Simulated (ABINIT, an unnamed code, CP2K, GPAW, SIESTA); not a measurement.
**Code comparison for ScAl (Cmcm, 4 atoms in the cell)**

Self-consistent single point.

```
CELL_PARAMETERS angstrom
      2.16967    -5.26545     0.00000
      2.16967     5.26545     0.00000
      0.00000     0.00000     3.78223
ATOMIC_POSITIONS crystal
  Sc 0.86468 0.13532 0.25000
  Sc 0.13532 0.86468 0.75000
  Al 0.58450 0.41550 0.25000
  Al 0.41550 0.58450 0.75000
```

Shared settings, as the unnamed code writes them: kpoints.mp_grid.grid = 6 6 6; scf.occupations.method = fermi_dirac; scf.occupations.width = 0.0073 Ry. Potentials and cutoffs stand in the table.

| code | model | pressure (GPa) | largest force (eV/Å) | cutoff |
|---|---|---|---|---|
| SIESTA | LDA PW92, numerical atomic orbitals DZP, PseudoDojo LDA standard norm-conserving potentials (rewritten from UPF to PSML) | -5.15 | 0.128 | grid 400 Ry |
| ABINIT | LDA (PW92), PAW (JTH v2.0 LDA PAW) | -4.75 | 0.050 | 30 Ha |
| unnamed code | LDA (PW92), PAW files made with PBE | -4.78 | 0.056 | default |
| GPAW | LDA (Perdew-Wang 92), GPAW PAW datasets LDA (gpaw-data 1.0.1) | -4.72 | 0.061 | 850 eV |
| CP2K | LDA (Pade form), GPW, DZVP-MOLOPT-SR-GTH basis, GTH-PADE potentials (GTH_POTENTIALS) | -5.27 | 0.030 | grid 600 Ry |

Size of the force on each atom (eV/Å): Sizes of forces hide their directions.

```tsv
code	Sc1	Sc2	Al3	Al4
SIESTA	0.033	0.033	0.128	0.128
ABINIT	0.030	0.030	0.050	0.050
unnamed code	0.031	0.031	0.056	0.056
GPAW	0.029	0.029	0.061	0.061
CP2K	0.030	0.030	0.004	0.004
```

The spread over the programs that give each value: pressure within 0.55 GPa; largest force within 0.098 eV/Å.

SIESTA and CP2K use small atom-centred bases, whose incompleteness enters pressures, forces and empty levels differently from a plane-wave cutoff. The unnamed code's pressure is given at a fixed set of plane waves, as the other plane-wave codes print theirs.

The starting cell comes from a database of computed structures (which also holds hypothetical and non-ambient phases and stackings), without a prior relaxation at this level. Its lattice was rescaled by a random factor within 2.5 % of one.

Left out of this page: Elk (not drawn, or without a comparable value).

Keys are those of the unnamed code.
